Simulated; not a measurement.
Input and output of a self-consistent single point for NaCuO2 (C2/m, 4 atoms in the cell) (unnamed code).

Level of theory: PBEsol, default PAW files made with PBE (plane waves; the unnamed code).

```
CELL_PARAMETERS angstrom
      3.13335    -1.35065     0.00000
      3.13335     1.35065     0.00000
     -3.02737     0.00000     5.14985
ATOMIC_POSITIONS crystal
  Na 0.00000 0.00000 0.50000
  Cu 0.00000 0.00000 0.00000
  O  0.56904 0.56904 0.22804
  O  0.43096 0.43096 0.77196
```

Reference input (self-consistent single point, DFT, HSE06, plane waves, default PAW files made with PBE): basis.ecutwfc = 420 eV; kpoints.mp_grid.grid = 6 6 3; hamiltonian.xc = hse06; hamiltonian.pseudopotentials = {kind: paw} (the program's default PAW files); scf.occupations.method = fermi_dirac; scf.occupations.width = 0.01 eV. This run's input differs from it in these lines:

Unnamed-code input:
```diff
@@ -16,3 +16,3 @@
 hamiltonian:
-  xc: hse06
+  xc: pbesol
   pseudopotentials:
```

Output (repeated stretches shortened):

```
SCF iter   1: F=—  HF=-9185.260007 eV  |F-HF|=—  |Δ(HF+E_count)|=         —  Δρ=1.63e-2  dr2=7.66e-2  ethr=1.77e-3  ⟨swp⟩=6.0  Hψ=3336  notcnv=0
all-band conjugate gradients solve this SCF's bands
preconditioner: auto → Resta (q_TF=auto, 2.690 Å⁻¹)
SCF iter   2: F=—  HF=-9185.237205 eV  |F-HF|=—  |Δ(HF+E_count)|=   2.28e-2  Δρ=5.33e-3  dr2=7.81e-3  ethr=1.92e-4  ⟨swp⟩=2.1  Hψ=1566  notcnv=0
   [... lines left out ...]
SCF iter   6: F=—  HF=-9185.234965 eV  |F-HF|=—  |Δ(HF+E_count)|=   8.33e-6  Δρ=1.10e-4  dr2=3.29e-6  ethr=1.57e-7  ⟨swp⟩=2.4  Hψ=1161  notcnv=0
SCF iter   7: F=—  HF=-9185.234966 eV  |F-HF|=—  |Δ(HF+E_count)|=   2.97e-7  Δρ=4.71e-5  dr2=8.17e-7  ethr=8.24e-9  ⟨swp⟩=2.0  Hψ=1342  notcnv=0
SCF iter   8: F=—  HF=-9185.234966 eV  |F-HF|=—  |Δ(HF+E_count)|=   1.16e-7  Δρ=2.38e-5  dr2=2.04e-7  ethr=2.04e-9  ⟨swp⟩=1.0  Hψ=816  notcnv=0
SCF iter   9: F=-9185.234966 eV  HF=-9185.234966 eV  |F-HF|=1.46e-11  |Δ(HF+E_count)|=   1.32e-8  Δρ=2.68e-6  dr2=2.68e-9  ethr=2.50e-10  ⟨swp⟩=4.0  Hψ=2855  notcnv=0
SCF 1 converged in 9 iterations: F = -9185.234966 eV  dr2 = 2.68e-9
Free energy (F): -9185.234966 eV
Internal energy: -9185.234966 eV  (E = F + TS)
E sigma→0 (E₀):  -9185.234966 eV
Fermi energy:    7.781929 eV
--- Forces (eV/Å), atoms counted from 1 ---
  atom   1  Na     0.00000000     0.00000000     0.00000000
  atom   2  Cu     0.00000000     0.00000000     0.00000000
  atom   3  O     -0.05245069     0.00000000     0.28108172
  atom   4  O      0.05245069     0.00000000    -0.28108172
--- Stress (GPa, compression-positive) ---
        3.449614       0.000000      -1.107612
        0.000000       7.389896       0.000000
       -1.107611       0.000000       5.877488
  P = ⅓ Tr σ = 5.5723 GPa (55.723 kbar)
  The stress holds the Pulay correction. Without it, at fixed plane waves, as pw.x and ABINIT print it: P = 4.9588 GPa
```

The run converged in 9 iterations. 

The starting cell comes from a database of computed structures (which also holds hypothetical and non-ambient phases and stackings), without a prior relaxation at this level. Its lattice was rescaled by a random factor within 2.5 % of one. With a pressure of about 6 GPa the cell is away from its equilibrium volume at this level. The unnamed code's pressure includes its estimate of the finite-basis (Pulay) stress. Without the estimate this run gives 4.96 GPa.
